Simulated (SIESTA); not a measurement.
# A short convergence ladder for Zn (P6_3/mmc, 2 atoms in the cell)

```
Zn
1.0
    1.33665    -2.31515     0.00000
    1.33665     2.31515     0.00000
    0.00000     0.00000     4.97475
Zn
2
Direct
  0.33333   0.66667   0.25000
  0.66667   0.33333   0.75000
```

Base method: GGA PBE, numerical atomic orbitals DZP, PseudoDojo PBE standard norm-conserving potentials (rewritten from UPF to PSML) (SIESTA).

Base settings: XC.functional = GGA; XC.authors = PBE; potentials = PseudoDojo PBE standard; PAO.BasisSize = DZP; PAO.EnergyShift = 0.01 Ry; MeshCutoff = 300 Ry; kgrid.MonkhorstPack = 10 10 5; OccupationFunction = MP; OccupationMPOrder = 0; ElectronicTemperature = 1160.45 K.

**The force threshold of a relaxation**

On Zn (P-3m1, 2 atoms in the cell): one atom moved by 0.15 angstrom.

In this ladder: MD.TypeOfRun = CG; MD.Steps = 40.

The mesh stays at the base's, so the ladder's end is converged at best in this setting alone.

Only quantities that move along the ladder and can be compared are tabulated.

| MD.MaxForceTol | free energy less the last step's (meV/atom) | largest force left (eV/Å) | relaxation steps |
|---|---|---|---|
| 0.2 eV/Ang | 0.29 | 0.0229 | 1 |
| 0.1 eV/Ang | 0.29 | 0.0229 | 1 |
| 0.05 eV/Ang | 0.29 | 0.0229 | 1 |
| 0.03 eV/Ang | 0.29 | 0.0229 | 1 |
| 0.02 eV/Ang | 1.24 | 0.0028 | 2 |
| 0.01 eV/Ang | 1.24 | 0.0028 | 2 |
| 0.005 eV/Ang | 1.24 | 0.0028 | 2 |
| 0.002 eV/Ang | 0.00 | 0.0020 | 31 |
| 0.001 eV/Ang | 0.00 | 0.0010 | 33 |

The free energy doesn't follow the force: at 0.02 eV/Ang it lies higher than at 0.2 eV/Ang, though the force left is smaller. Differences of about 1 meV/atom are thus no measure of how well the structure is relaxed. They are typical of the egg-box effect, in which the energy changes as atoms shift against the real-space mesh, and a finer MeshCutoff is the remedy to test.

Coarsest MD.MaxForceTol that holds the largest force left within 0.02 eV/Å of the last step, with all finer ones: 0.02 eV/Ang; the step before is off by 0.022 eV/Å.

Neighbouring thresholds can agree merely because the relaxation stops at the same step: all from 0.2 to 0.03 eV/Ang stop after one step, with the same force left.

On the base run: the starting cell has typed, rounded lattice constants, without a prior relaxation at this level. Its lattice was rescaled by up to half a per cent. Values carry the incompleteness of an atom-centred basis. In the base run, with a pressure of about -20 GPa the cell is away from its equilibrium volume at this level.
